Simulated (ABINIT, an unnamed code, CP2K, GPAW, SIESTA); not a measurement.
# CsBr (Pm-3m, 2 atoms in the cell) computed with different codes at matched settings

Band-structure calculation.

```
CELL_PARAMETERS angstrom
      4.33816     0.00000     0.00000
      0.00000     4.33816     0.00000
      0.00000     0.00000     4.33816
ATOMIC_POSITIONS crystal
  Cs 0.00000 0.00000 0.00000
  Br 0.50000 0.50000 0.50000
```

Shared settings, as the unnamed code writes them: kpoints.mp_grid.grid = 6 6 6; scf.occupations.method = fixed. Potentials and cutoffs stand in the table.

| code | model | gap along the path (eV) | smallest direct gap (eV) | cutoff |
|---|---|---|---|---|
| unnamed code | PBE, PAW files | 4.39 | 4.40 | 420 eV |
| CP2K | PBE, GPW, DZVP-MOLOPT-SR-GTH basis, GTH-PBE potentials (GTH_POTENTIALS) | 4.44 | 4.46 | grid 500 Ry |
| GPAW | PBE, GPAW PAW datasets PBE (gpaw-data 1.0.1) | 4.39 | 4.40 | 550 eV |
| SIESTA | GGA PBE, numerical atomic orbitals DZP, PseudoDojo PBE standard norm-conserving potentials (rewritten from UPF to PSML) | 4.20 | 4.23 | grid 400 Ry |
| ABINIT | PBE, PAW (JTH v2.0 PBE PAW) | 4.37 | 4.38 | 21 Ha |

The spread over the programs that give each value: gap along the path within 0.24 eV; smallest direct gap within 0.23 eV.

CP2K and SIESTA use small atom-centred bases, whose incompleteness enters pressures, forces and empty levels differently from a plane-wave cutoff.

In the gap along the path, SIESTA stands apart from the plane-wave programs.

The starting cell comes from a database of computed structures (which also holds hypothetical and non-ambient phases and stackings), without a prior relaxation at this level. Its lattice was rescaled by a random factor within 2.5 % of one.

Left out of this page: Quantum ESPRESSO, Elk and FLEUR (not drawn, or without a comparable value).

Keys are those of the unnamed code.
